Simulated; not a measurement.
Consider this model of amorphous Zr19O40 on rock-salt TiN (001). The frame is taken from a snapshot of dynamics held at 1440 K (mean kinetic temperature of the stretch 1422 K), run with the CHGNet potential and a short-range wall. O and N atoms were pushed apart under 1.9 Å during the dynamics, to hinder bonds among them. The film was packed at a set density and make-up, and crystal atoms are held in the hot stages. The stretch lasted under a few ps.

```
Ti36Zr19N36O40
1.0
    9.00904     0.00000     0.00000
    0.00000     9.00904     0.00000
    0.00000     0.00000    18.59846
N Ti Zr O
36 36 19 40
Direct
  0.14632   0.16142   0.01826
  0.10563   0.47645   0.01213
  0.15372   0.83506   0.01507
  0.46873   0.15549   0.01627
  0.47551   0.49295   0.00867
  0.48004   0.81643   0.01551
  0.85296   0.14061   0.02640
  0.82386   0.49210   0.01477
  0.81774   0.81287   0.00723
  0.97911   0.98762   0.13112
  0.98304   0.31068   0.14421
  0.95631   0.66315   0.12094
  0.31327   0.98375   0.14168
  0.31641   0.34024   0.11441
  0.31474   0.66544   0.11864
  0.64778   0.99012   0.13475
  0.65884   0.31225   0.12797
  0.65131   0.65201   0.14008
  0.15036   0.15469   0.25228
  0.14420   0.49205   0.24544
  0.13680   0.81786   0.25124
  0.44832   0.16411   0.24035
  0.47475   0.49271   0.24043
  0.45738   0.82414   0.25693
  0.82497   0.14318   0.25154
  0.80698   0.49053   0.24366
  0.80571   0.80356   0.24969
  0.00755   0.00239   0.37302
  0.98106   0.31968   0.37770
  0.97960   0.62811   0.34539
  0.31848   0.97393   0.37806
  0.32488   0.32032   0.35742
  0.32965   0.65072   0.35754
  0.65841   0.98235   0.35370
  0.64189   0.31686   0.36610
  0.66921   0.66037   0.37653
  0.99747   0.01311   0.01026
  0.97832   0.33687   0.99964
  0.98333   0.66429   0.99943
  0.31330   0.99978   0.03802
  0.31354   0.33619   0.00325
  0.31457   0.66684   0.01057
  0.62809   0.98524   0.01736
  0.66594   0.32672   0.00931
  0.63729   0.63825   0.00898
  0.13972   0.16660   0.13699
  0.12576   0.47876   0.11833
  0.10928   0.84398   0.13553
  0.47809   0.12609   0.13415
  0.50055   0.48470   0.13399
  0.47048   0.80054   0.13484
  0.81785   0.15272   0.14000
  0.81585   0.49958   0.11867
  0.78952   0.82601   0.10917
  0.97354   0.97898   0.26179
  0.97582   0.32003   0.25814
  0.98160   0.64754   0.23250
  0.30340   0.98827   0.25062
  0.30651   0.34519   0.24754
  0.28848   0.65443   0.24036
  0.63809   0.98285   0.23994
  0.64371   0.29333   0.24880
  0.65310   0.65750   0.25301
  0.14060   0.15551   0.37049
  0.16915   0.50883   0.35586
  0.16164   0.81931   0.35824
  0.46674   0.13673   0.35991
  0.47738   0.49616   0.37875
  0.49619   0.83525   0.36925
  0.81425   0.18230   0.36956
  0.81403   0.48028   0.35460
  0.83971   0.82922   0.36458
  0.84178   0.83147   0.65424
  0.14802   0.00263   0.68379
  0.67069   0.69362   0.50163
  0.46665   0.54374   0.85176
  0.18296   0.88765   0.86778
  0.54611   0.89486   0.78118
  0.71521   0.20260   0.68731
  0.94980   0.44399   0.67446
  0.96124   0.95977   0.50426
  0.84682   0.49685   0.85834
  0.32792   0.32476   0.65918
  0.17100   0.63422   0.55612
  0.17481   0.31437   0.81488
  0.81550   0.85543   0.88431
  0.32896   0.99182   0.52450
  0.48964   0.16137   0.89590
  0.63595   0.31901   0.52436
  0.00813   0.32553   0.49256
  0.46772   0.70430   0.65710
  0.88918   0.74242   0.47571
  0.35316   0.53381   0.60048
  0.03754   0.90972   0.60822
  0.78054   0.90293   0.55694
  0.17846   0.48176   0.46487
  0.34188   0.36828   0.90085
  0.70133   0.07836   0.91978
  0.15337   0.82875   0.48443
  0.68477   0.67336   0.61287
  0.11465   0.87114   0.78066
  0.61411   0.89070   0.67651
  0.80584   0.44911   0.47630
  0.78207   0.79680   0.78310
  0.33559   0.11985   0.62629
  0.30489   0.67673   0.89609
  0.83526   0.34073   0.60109
  0.87707   0.05456   0.68927
  0.21171   0.11954   0.85236
  0.77568   0.38110   0.74301
  0.31423   0.81686   0.58754
  0.55206   0.31990   0.62896
  0.61154   0.10714   0.79089
  0.33319   0.88370   0.71624
  0.54266   0.13690   0.49065
  0.67945   0.66453   0.90735
  0.97933   0.64415   0.64353
  0.35577   0.43733   0.76054
  0.09935   0.24586   0.71500
  0.98980   0.69614   0.89822
  0.63757   0.36830   0.87828
  0.02565   0.48599   0.78862
  0.51147   0.50384   0.47920
  0.50332   0.83319   0.48115
  0.14329   0.15608   0.49299
  0.51870   0.65388   0.77160
  0.98679   0.99932   0.91600
  0.83596   0.13895   0.47502
  0.42734   0.94269   0.87385
  0.12018   0.41522   0.59711
  0.96654   0.32355   0.89152
```

Computed with PBE, scalar-relativistic without spin-orbit coupling (plane waves to 420 eV, PAW). Sampling: a 2×2×1 Γ-centred mesh; Fermi-Dirac width 0.1 eV; no spin polarisation.

Q: What static pressure (without the ions' kinetic part) does the frame have on this sampling and cutoff?

A: 1.5 kbar

Q: Give the DFT forces beside those of the CHGNet potential, and the mean absolute difference of the components.

A: 
| atom | Fx | Fy | Fz | Fx CHGNet | Fy CHGNet | Fz CHGNet |
|---|---|---|---|---|---|---|
| N1 | 1.36 | 0.79 | 0.48 | 1.58 | 0.84 | 0.67 |
| N2 | 5.74 | 3.57 | 0.14 | 4.95 | 3.25 | 0.26 |
| N3 | 0.06 | -0.45 | 0.15 | 0.11 | -0.81 | 0.44 |
| N4 | 0.89 | 0.29 | -1.01 | 0.78 | 0.32 | -0.77 |
| N5 | 0.85 | -0.01 | 0.27 | 0.81 | -0.05 | 0.60 |
| N6 | -0.36 | 0.60 | 0.67 | 0.12 | 0.37 | 0.98 |
| N7 | -4.00 | 3.64 | 0.99 | -3.87 | 3.09 | 1.56 |
| N8 | -1.41 | -0.08 | -2.66 | -1.31 | -0.21 | -1.47 |
| N9 | -1.16 | 1.40 | -0.18 | -0.95 | 0.98 | -0.19 |
| N10 | -2.32 | 1.95 | 0.67 | -2.20 | 1.96 | 0.59 |
| N11 | -1.00 | 1.60 | -1.66 | -0.53 | 1.41 | -0.76 |
| N12 | 2.09 | 0.77 | 0.02 | 1.87 | 0.30 | 0.21 |
| N13 | -1.79 | -0.45 | -0.80 | -1.08 | -0.40 | -0.58 |
| N14 | -0.87 | -0.76 | 2.06 | -0.56 | -0.45 | 1.28 |
| N15 | -1.55 | -2.10 | 1.55 | -1.18 | -1.53 | 1.13 |
| N16 | -0.49 | -1.12 | -1.94 | -0.28 | -0.72 | -1.40 |
| N17 | -1.07 | 0.68 | 0.17 | -0.64 | 0.45 | -0.18 |
| N18 | -0.85 | 0.50 | -2.32 | -0.59 | 0.42 | -1.56 |
| N19 | -1.27 | 0.55 | 0.34 | -0.96 | 0.31 | 0.37 |
| N20 | -0.82 | -1.09 | -0.93 | -0.70 | -0.71 | -0.77 |
| N21 | -0.15 | 0.79 | -1.13 | -0.16 | 0.48 | -0.77 |
| N22 | 2.61 | -1.11 | 1.73 | 2.03 | -0.52 | 1.16 |
| N23 | 0.16 | -0.48 | 0.89 | 0.34 | -0.19 | 0.63 |
| N24 | 2.14 | -0.67 | -1.40 | 1.45 | -0.28 | -0.94 |
| N25 | -1.55 | 0.91 | 0.65 | -1.08 | 0.67 | 0.53 |
| N26 | 0.07 | -1.12 | 0.45 | 0.00 | -1.15 | 0.42 |
| N27 | 1.01 | 2.20 | 0.04 | 0.83 | 1.77 | -0.01 |
| N28 | -2.92 | -2.80 | 0.42 | -2.31 | -2.47 | -0.10 |
| N29 | 1.03 | 0.60 | -1.24 | 0.91 | 0.38 | -1.36 |
| N30 | 0.97 | 2.06 | 0.97 | 0.70 | 1.15 | 0.33 |
| N31 | -0.07 | 1.56 | -0.55 | 0.08 | 1.11 | -0.31 |
| N32 | -0.23 | 0.80 | 0.12 | -0.08 | 0.25 | -0.21 |
| N33 | -0.94 | 0.92 | 0.14 | -0.22 | 0.63 | -0.12 |
| N34 | -0.76 | 0.39 | 0.81 | -0.11 | 0.34 | 0.12 |
| N35 | -0.07 | 0.09 | -0.80 | -0.10 | -0.14 | -1.07 |
| N36 | -1.11 | -0.07 | -1.22 | -0.82 | -0.09 | -1.04 |
| Ti37 | 0.84 | -1.56 | 1.61 | 1.00 | -1.99 | 1.31 |
| Ti38 | -2.18 | -5.14 | -1.34 | -2.29 | -4.32 | -1.33 |
| Ti39 | 0.12 | 0.36 | 2.31 | 0.28 | 0.56 | 1.39 |
| Ti40 | -0.76 | -1.68 | -2.32 | -0.68 | -0.79 | -1.70 |
| Ti41 | -0.33 | -0.63 | 2.43 | -0.38 | -0.47 | 1.49 |
| Ti42 | 0.80 | 0.85 | -0.15 | 0.05 | 0.41 | -0.54 |
| Ti43 | 1.06 | 0.35 | -0.39 | 1.10 | 0.34 | -0.54 |
| Ti44 | -1.46 | -0.76 | 1.14 | -0.71 | -0.74 | 0.45 |
| Ti45 | 0.03 | 1.08 | 0.78 | 0.01 | 0.75 | 0.57 |
| Ti46 | 1.21 | -0.08 | 0.24 | 0.85 | -0.14 | -0.16 |
| Ti47 | 1.98 | 1.00 | 2.07 | 1.15 | 0.64 | 1.35 |
| Ti48 | 3.97 | -3.78 | -0.69 | 3.17 | -3.20 | -0.42 |
| Ti49 | 0.93 | 3.94 | -0.61 | 0.37 | 2.96 | -0.20 |
| Ti50 | -1.27 | -1.03 | -1.11 | -0.86 | -0.58 | -0.49 |
| Ti51 | 1.29 | 1.67 | 0.14 | 0.70 | 0.98 | 0.22 |
| Ti52 | 0.56 | 0.55 | -1.49 | 0.11 | 0.28 | -0.88 |
| Ti53 | -0.84 | -1.77 | 3.00 | -0.56 | -1.27 | 2.05 |
| Ti54 | 1.77 | -1.11 | 2.95 | 1.21 | -0.59 | 1.81 |
| Ti55 | 0.20 | 0.26 | -1.49 | 0.13 | 0.41 | -0.99 |
| Ti56 | 0.81 | -0.07 | -1.13 | 0.44 | 0.01 | -0.82 |
| Ti57 | -0.87 | 0.12 | 2.15 | -1.05 | 0.15 | 1.02 |
| Ti58 | 0.61 | 0.16 | -0.10 | 0.05 | 0.05 | 0.34 |
| Ti59 | 1.00 | -1.69 | -0.18 | 0.70 | -1.42 | -0.23 |
| Ti60 | 2.87 | 0.90 | -0.53 | 2.10 | 0.55 | -0.34 |
| Ti61 | 0.55 | -0.20 | 2.78 | 0.24 | -0.42 | 1.85 |
| Ti62 | -0.16 | 1.69 | -0.89 | -0.23 | 1.27 | -0.23 |
| Ti63 | -1.07 | -0.43 | 0.18 | -0.83 | -0.57 | 0.23 |
| Ti64 | 2.55 | 0.68 | -1.52 | 2.07 | 1.20 | -0.56 |
| Ti65 | -1.86 | -1.75 | 1.73 | -1.03 | -1.03 | 1.46 |
| Ti66 | -0.16 | -0.61 | 1.63 | -0.11 | -0.33 | 1.26 |
| Ti67 | 1.86 | 2.24 | 0.08 | 0.89 | 1.14 | 0.48 |
| Ti68 | 1.34 | -1.13 | -0.41 | 0.70 | -0.58 | -0.16 |
| Ti69 | 0.24 | -1.47 | -0.20 | 0.18 | -0.80 | 0.14 |
| Ti70 | -1.37 | -3.54 | -0.86 | -1.09 | -1.95 | -0.01 |
| Ti71 | 0.07 | 1.66 | 1.98 | -0.33 | 1.17 | 1.13 |
| Ti72 | -1.36 | -2.06 | -0.45 | -0.88 | -1.39 | 0.05 |
| Zr73 | -2.71 | 0.28 | 1.08 | -2.37 | -0.03 | 1.25 |
| Zr74 | 1.57 | 0.92 | 3.13 | 1.67 | 0.81 | 2.75 |
| Zr75 | 1.52 | -0.05 | -1.28 | 1.01 | 0.06 | -0.57 |
| Zr76 | -0.52 | -1.75 | 3.61 | -0.34 | -1.62 | 3.18 |
| Zr77 | 1.89 | -0.16 | 5.22 | 2.61 | 0.33 | 6.45 |
| Zr78 | -0.51 | 0.93 | -0.49 | -0.20 | 0.30 | -0.69 |
| Zr79 | -0.49 | -0.46 | 2.74 | -0.77 | -0.66 | 1.99 |
| Zr80 | 1.86 | -0.71 | 2.36 | 1.62 | -0.65 | 2.37 |
| Zr81 | -0.36 | -0.96 | -1.94 | -0.06 | -0.66 | -1.48 |
| Zr82 | 0.16 | -1.74 | -0.64 | 0.06 | -1.12 | -0.87 |
| Zr83 | -0.65 | 3.14 | -0.85 | -0.54 | 2.58 | -0.35 |
| Zr84 | -0.14 | -0.33 | -1.46 | -0.15 | -0.11 | -0.76 |
| Zr85 | -1.62 | 1.88 | 1.78 | -0.73 | 1.79 | 0.93 |
| Zr86 | 0.63 | 1.63 | 1.77 | 0.00 | 1.38 | 1.27 |
| Zr87 | 2.01 | 0.03 | -2.62 | 1.58 | 0.38 | -2.31 |
| Zr88 | 1.64 | -0.12 | -1.37 | 0.94 | 0.01 | -1.21 |
| Zr89 | 0.50 | 0.38 | -2.05 | 0.16 | 0.11 | -1.21 |
| Zr90 | -1.40 | 2.83 | 0.56 | -1.07 | 2.37 | 1.02 |
| Zr91 | 0.21 | 1.07 | 0.29 | 0.13 | 0.93 | 0.29 |
| O92 | -0.38 | 0.70 | -1.48 | 0.00 | 0.13 | -1.51 |
| O93 | 0.96 | 0.98 | 1.48 | 0.99 | 0.84 | 1.08 |
| O94 | 1.21 | -0.03 | -0.74 | 1.22 | -0.23 | -0.87 |
| O95 | -1.19 | 0.65 | 1.10 | -1.40 | 0.62 | 0.62 |
| O96 | -1.39 | 1.35 | 1.48 | -0.98 | 0.82 | 0.63 |
| O97 | -0.74 | -1.38 | -1.37 | -0.68 | -1.14 | -0.81 |
| O98 | -1.77 | -2.17 | 0.12 | -1.14 | -1.63 | 0.62 |
| O99 | 1.04 | 0.31 | -0.47 | 1.02 | 0.10 | -0.75 |
| O100 | -1.84 | -2.15 | 0.01 | -1.38 | -2.32 | 0.02 |
| O101 | -3.31 | 0.10 | -4.87 | -3.83 | -0.15 | -6.18 |
| O102 | -0.86 | 0.65 | -0.05 | -0.80 | 0.92 | 0.04 |
| O103 | -0.21 | 0.51 | 0.34 | -0.12 | 0.44 | -0.19 |
| O104 | -0.39 | 0.52 | -0.25 | -0.19 | 0.41 | -0.43 |
| O105 | -1.63 | -1.57 | -0.90 | -1.43 | -1.42 | -0.85 |
| O106 | 0.38 | -0.18 | 0.02 | 0.16 | -0.15 | 0.18 |
| O107 | -1.22 | -2.20 | -0.47 | -1.26 | -1.85 | -0.71 |
| O108 | 0.29 | -0.05 | 0.24 | 0.45 | 0.06 | 0.27 |
| O109 | 1.07 | -0.37 | -0.43 | 0.78 | -0.61 | 0.01 |
| O110 | -0.11 | -0.42 | -0.11 | -0.24 | -0.13 | 0.23 |
| O111 | 0.58 | -1.20 | 1.18 | 0.42 | -1.25 | 1.16 |
| O112 | -0.44 | -0.62 | 0.22 | -0.18 | -0.28 | 0.13 |
| O113 | -0.58 | 0.62 | -1.90 | -0.30 | 0.81 | -1.51 |
| O114 | 2.31 | -0.76 | 0.32 | 1.99 | -0.42 | 0.21 |
| O115 | -2.59 | 0.05 | 0.21 | -2.07 | 0.02 | -0.17 |
| O116 | -0.55 | -0.64 | -2.01 | -0.45 | -0.60 | -1.10 |
| O117 | 0.86 | 1.50 | -0.93 | 0.95 | 1.58 | -0.82 |
| O118 | -1.01 | -2.18 | -0.69 | -1.03 | -1.82 | -0.30 |
| O119 | 1.89 | -0.74 | -0.83 | 1.38 | -0.77 | -0.79 |
| O120 | -0.99 | -0.24 | -0.91 | -0.67 | -0.23 | -0.75 |
| O121 | -0.18 | 0.94 | 0.64 | -0.17 | 0.77 | 0.72 |
| O122 | -0.41 | 0.68 | -1.07 | -0.29 | 0.81 | -0.75 |
| O123 | 0.72 | -0.73 | 0.67 | 0.64 | -0.47 | 0.19 |
| O124 | -0.56 | 0.25 | -0.15 | -0.57 | 0.35 | -0.35 |
| O125 | 1.34 | -2.71 | 0.35 | 1.40 | -2.26 | 0.14 |
| O126 | 0.62 | 2.47 | -3.66 | 0.81 | 2.34 | -3.64 |
| O127 | 0.18 | -1.51 | -3.51 | 0.17 | -1.28 | -3.15 |
| O128 | 0.23 | 1.99 | 0.58 | 0.23 | 1.71 | -0.08 |
| O129 | -0.27 | -0.10 | -0.45 | -0.29 | 0.07 | -0.10 |
| O130 | -0.22 | -0.98 | 0.06 | -0.21 | -1.21 | -0.15 |
| O131 | 0.42 | 0.55 | 1.14 | 0.28 | 0.15 | 0.99 |
(forces in eV/Å)
Mean absolute difference 0.335 eV/Å against an r.m.s. DFT component of 1.46 eV/Å.
